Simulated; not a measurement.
A run: ZrSe2 with a change (uniaxial strain ε_zz = +1.00 %); Kohn–Sham DFT with the PBEsol-D3(BJ) functional, run with PAW and 420 eV plane waves, without spin-orbit coupling.

Input:

Input:
```yaml
crystal:
  lattice:
    - [3.6598176786, 0, 0]
    - [-1.8299088393, 3.1694950828, 0]
    - [0, 0, 5.8996535992]
  atoms:
    - { symbol: Zr, position: [0, 0, 0] }
    - { symbol: Se, position: [0.3333333333, 0.6666666667, 0.2753482735] }
    - { symbol: Se, position: [0.6666666667, 0.3333333333, 0.7246517265] }
basis: { ecutwfc: 420, ecutrho_ratio: 4, xc_grid: 2, fft_grid_basis: typed }
kpoints: { mp_grid: { grid: [18, 18, 10] } }
hamiltonian:
  xc: pbesol
  dispersion: d3bj
  pseudopotentials: { kind: paw }
scf: { occupations: { method: fermi_dirac, width: 0.1 }, convergence: { dr2_threshold: 0.0000000003 } }
relax: { f_tol: 0.005, max_steps: 50 }
output: { forces: true, stress: true }
checkpoint: { write: state.ck, write_every: 1000 }
```

Output (explanatory and most iteration lines left out):

```
Relaxation: its limit of steps is 50 (relax.max_steps)
Pseudopotential: Zr, paw, valence charge 12
Pseudopotential: Se, paw, valence charge 16
Crystal: 3 atoms, lattice volume = 68.435 Å³
Basis set: ecut = 420 eV, 1327 PW (Γ), exchange–correlation on 50×50×80 points (8 copies of the dense FFT grid, shifted against one another)
Bands: 27, of which v1, the nominal top of the filled ones, is band 22 counted from 1 (21 counted from 0)
Symmetry: 12 space group operations
Space group: P-3m1 (ITA 164), of the structure as read, at distance tolerance 4.1e-5 Å
k-points: 330 of 3240
Functional: x = pbesol(κ = 0.804, μ = 0.12345679012345678), c = pbesol(β = 0.046)
SCF iter   1: F=—  HF=-14982.277800 eV  |F-HF|=—  |Δ(HF+E_count)|=         —  Δρ=2.49e-3  dr2=4.57e-3  ethr=1.77e-3  ⟨swp⟩=5.2  Hψ=34367  notcnv=0
SCF iter   2: F=—  HF=-14982.277844 eV  |F-HF|=—  |Δ(HF+E_count)|=   4.46e-5  Δρ=1.36e-3  dr2=1.93e-3  ethr=1.04e-5  ⟨swp⟩=2.0  Hψ=18652  notcnv=0
SCF 1 converged in 9 iterations: F = -14982.276632 eV  dr2 = 4.74e-11
relax step   1: F+E_penalty+E_count = -14982.27663207 eV  Δ(F+E_penalty+E_count) = +0.000e0 eV  max|allowed force component| = 1.417e-1 eV/Å  Δτ_max = 0.0000 Å  (9 SCF iters, accepted)
Crystal: 3 atoms, lattice volume = 68.435 Å³
SCF iter   1: F=—  HF=-14982.270903 eV  |F-HF|=—  |Δ(HF+E_count)|=         —  Δρ=2.83e-3  dr2=4.88e-3  ethr=1.18e-5  ⟨swp⟩=1.8  Hψ=29375  notcnv=0
SCF iter   2: F=—  HF=-14982.269692 eV  |F-HF|=—  |Δ(HF+E_count)|=   1.21e-3  Δρ=1.47e-3  dr2=1.50e-3  ethr=1.11e-5  ⟨swp⟩=1.2  Hψ=9024  notcnv=0
SCF 2 converged in 9 iterations: F = -14982.269288 eV  dr2 = 2.06e-10
relax step   2: F+E_penalty+E_count = -14982.26928764 eV  Δ(F+E_penalty+E_count) = +7.344e-3 eV  max|allowed force component| = 3.278e-1 eV/Å  Δτ_max = 0.0400 Å  (9 SCF iters, rejected (line search))
Crystal: 3 atoms, lattice volume = 68.435 Å³
SCF iter   1: F=—  HF=-14982.279117 eV  |F-HF|=—  |Δ(HF+E_count)|=         —  Δρ=1.94e-3  dr2=2.22e-3  ethr=5.19e-5  ⟨swp⟩=2.8  Hψ=18406  notcnv=0
SCF iter   2: F=—  HF=-14982.278562 eV  |F-HF|=—  |Δ(HF+E_count)|=   5.54e-4  Δρ=1.01e-3  dr2=7.24e-4  ethr=5.05e-6  ⟨swp⟩=1.0  Hψ=11552  notcnv=0
SCF 3 converged in 10 iterations: F = -14982.278361 eV  dr2 = 9.70e-12
relax step   3: F+E_penalty+E_count = -14982.27836115 eV  Δ(F+E_penalty+E_count) = -1.729e-3 eV  max|allowed force component| = 4.934e-3 eV/Å  Δτ_max = 0.0126 Å  (10 SCF iters, accepted)
SCF converged after 10 iterations
Free energy (F): -14982.278361 eV
Internal energy: -14982.263588 eV  (E = F + TS)
E sigma→0 (E₀):  -14982.270975 eV
Entropy (-TS):   -0.014773 eV (-4.924 meV/atom)
Fermi energy:    10.527175 eV
  E_disp       = -1.226503  (pairwise vdW)
--- Forces (eV/Å), atoms counted from 1 ---
  atom   1  Zr     0.00000000     0.00000000     0.00000000
  atom   2  Se    -0.00000000     0.00000000     0.00493350
  atom   3  Se     0.00000000    -0.00000000    -0.00493350
--- Stress (GPa, compression-positive) ---
       -0.129624      -0.000000       0.000000
        0.000000      -0.129624      -0.000000
        0.000000      -0.000000      -0.729617
  P = ⅓ Tr σ = -0.3296 GPa (-3.296 kbar)
--- Relaxed structure (3 steps of the walk, 2 accepted, 0 SCFs on fresh bases) ---
  atoms:
    - { symbol: Zr, position: [-1.6697267074981587e-35, 1.687904622422101e-36, 9.801273056732447e-20] }
    - { symbol: Se, position: [0.3333333333333333, 0.6666666666666666, 0.27320883049690176] }
    - { symbol: Se, position: [0.6666666666666666, 0.3333333333333333, 0.7267911695030982] }
```

Whether these cells are dynamically stable was not tested. The final runs are not spin-polarised. The cell was made from ZrSe$_{2}$ in the CdI2 type structure (space group P-3m1, No. 164; layered, stacked along the Cartesian z axis) by this change: uniaxial strain ε_zz = +1.00 %.
